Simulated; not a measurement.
We look at the energy change from cell B to cell A (1 Cu replaced by Au, in a slab cell with one atom a plane). Reaction: cell B + Au (fcc) → cell A + Cu (fcc). Negative: the products are lower in energy.

Cell A: a stack of composition Cu5Au2 built on Cu (fcc, Fm-3m) (111), with 5 atoms on that crystal's sites, 7 atoms, hexagonal cell of 2.57 Å (5.7 Å²), symmetry P3m1 within 0.02 Å, 14.0 Å thick under 15 Å of vacuum, in-plane vectors held at the crystal's, which may strain the added film; planes from bottom to top: Cu × 5 | Au × 2, its two faces unlike (dipole correction applied), the two Au planes 3.3 Å apart, since the Au is squeezed in the plane to the spacing of Cu; spin state with PBE: run without spin, k-point mesh 21×21×1.
```yaml
crystal:
  lattice:
    - [2.56607, 0.00000, 0.00000]
    - [1.28304, 2.22228, 0.00000]
    - [0.00000, 0.00000, 28.57113]
  atoms:
    - { symbol: Cu, position: [0.00000, 0.00000, 0.27168] }
    - { symbol: Cu, position: [0.33333, 0.33333, 0.34432] }
    - { symbol: Cu, position: [0.66667, 0.66667, 0.41743] }
    - { symbol: Cu, position: [0.00000, 0.00000, 0.49080] }
    - { symbol: Cu, position: [0.33333, 0.33333, 0.56326] }
    - { symbol: Au, position: [0.66667, 0.66667, 0.64921] }
    - { symbol: Au, position: [0.00000, 0.00000, 0.76329] }
```

Cell B: a stack of composition Cu6Au built on Cu (fcc, Fm-3m) (111), with 6 atoms on that crystal's sites, 7 atoms, hexagonal cell of 2.57 Å (5.7 Å²), symmetry P3m1 within 0.02 Å, 12.9 Å thick under 16 Å of vacuum, in-plane vectors held at the crystal's, which may strain the added film; planes from bottom to top: Cu × 6 | Au, its two faces unlike (dipole correction applied); spin state with PBE: run without spin, k-point mesh 21×21×1.
```
CELL_PARAMETERS angstrom
      2.56607     0.00000     0.00000
      1.28304     2.22228     0.00000
      0.00000     0.00000    28.57113
ATOMIC_POSITIONS crystal
  Cu 0.00000 0.00000 0.27908
  Cu 0.33333 0.33333 0.35178
  Cu 0.66667 0.66667 0.42485
  Cu 0.00000 0.00000 0.49824
  Cu 0.33333 0.33333 0.57154
  Cu 0.66667 0.66667 0.64408
  Au 0.00000 0.00000 0.73043
```

Reference: Cu (fcc, Fm-3m), 1 atom in the cell, the relaxed perfect crystal repeated, atoms not moved again; spin state with PBE: run without spin, k-point mesh 21×21×22 on the run's own vectors.

Reference: Au (fcc, Fm-3m), 1 atom in the cell, k-point mesh 24×24×24 on the run's own vectors. Conventional cell: a = b = c = 4.1580 Å, α = β = γ = 90.00°.

All numbers come from an electronic-structure code, plane waves with PAW, its PAW set soft_1, cutoff 420 eV, 500 eV for r2SCAN. The structures are at rest with PBE, within the held lattices; other levels are single points on them. Neutral cells; Fermi-Dirac smearing of at most 0.10 eV in the solids, energies taken to zero width. The lattices are those relaxed with PBE or held as stated, so at other levels the solids can be strained, which adds to the spread. A dispersion term (D3(BJ), or D4 for r2SCAN) was computed beside these levels and is taken off wherever the name lacks it. Static lattices, no vibrational contributions. The structures are the rest points that the relaxations reached, not proven lowest. Spin-orbit coupling is left out. No correction for cell size. Cell A has symmetry P3m1 within 0.02 Å and got no random move, so less symmetric positions, which may lie lower, weren't tried. Cell B has symmetry P3m1 within 0.02 Å and got no random move, so less symmetric positions, which may lie lower, weren't tried.

Estimate the value that PBE returns for this input.

0.48 eV, for cell B + Au (fcc) → cell A + Cu (fcc).

What do the other levels give, and how wide is the spread?


| Level | value (eV) | less PBE |
|---|---|---|
| r2SCAN | 0.41 | -0.07 |

The levels shown span 0.07 eV, from r2SCAN (0.41) to PBE (0.48).
